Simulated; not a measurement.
Starting structure for the (22-41) surface of hcp Ti in its 1x1 cell, outermost plane spacing 0.36 Å in the ideal cut.

```xyz
29
Lattice="5.0899 0.0000 0.0000 2.5449 9.4184 0.0000 0.0000 0.0000 26.5000" Properties=species:S:1:pos:R:3 pbc="T T T"
Ti     4.2416     8.2697     8.1704
Ti     5.9382     5.9724     8.5332
Ti     4.2416     3.6752     8.8960
Ti     0.8483     1.3779     9.2588
Ti     6.7865     8.4990     9.6217
Ti     3.3932     6.2017     9.9845
Ti     1.6966     3.9044    10.3473
Ti     3.3932     1.6071    10.7102
Ti     4.2416     8.7282    11.0730
Ti     5.9382     6.4309    11.4358
Ti     4.2416     4.1336    11.7987
Ti     0.8483     1.8363    12.1615
Ti     6.7865     8.9574    12.5243
Ti     3.3932     6.6601    12.8872
Ti     1.6966     4.3628    13.2500
Ti     3.3932     2.0655    13.6128
Ti     4.2416     9.1866    13.9757
Ti     5.9382     6.8893    14.3385
Ti     4.2416     4.5920    14.7013
Ti     0.8483     2.2948    15.0642
Ti     6.7865     9.4158    15.4270
Ti     3.3932     7.1186    15.7898
Ti     1.6966     4.8213    16.1527
Ti     3.3932     2.5240    16.5155
Ti     1.6966     0.2267    16.8783
Ti     5.9382     7.3478    17.2412
Ti     4.2416     5.0505    17.6040
Ti     0.8483     2.7532    17.9668
Ti     4.2416     0.4559    18.3296
```

All values below come from PBE (plane waves to 420 eV, PAW).

Set-up: 29 atoms, 10.2 Å thick at the start (thin: gaps and levels are the slab's own); mesh 8x4x1; 0.1 eV smearing; dipole correction on; all atoms relaxed; start symmetry kept, larger cells not searched; no spin, no spin-orbit, no U.

Problem. Which atoms move most when this structure relaxes, how far, and what energy is gained?

Solution. the energy falls by 1.10 eV. Moves over a fifth of the largest (Å, atoms counted from 1):

```csv
atom,Δx,Δy,Δz
Ti1,-0.03,-0.17,0.21
Ti3,-0.25,0.02,0.11
Ti27,-0.25,-0.02,-0.11
Ti29,-0.03,0.17,-0.21
Ti2,0.13,0.03,0.19
Ti28,0.13,-0.03,-0.19
Ti4,0.19,0.07,0.04
Ti26,0.19,-0.07,-0.04
Ti6,-0.06,-0.01,0.10
Ti24,-0.06,0.01,-0.10
Ti5,0.08,0.05,-0.03
Ti25,0.08,-0.05,0.03
Ti7,-0.01,0.02,0.07
Ti23,-0.01,-0.02,-0.07
Ti9,-0.03,0.02,-0.05
Ti21,-0.03,-0.02,0.05
```

Path of the relaxation:

```
step  E − E_final (eV)  largest force component (eV/Å)
----  ----------------  ------------------------------
1                1.104                           0.951
2                0.162                           0.336
3                0.036                           0.132
4                0.003                           0.046
6                0.000                           0.010
```
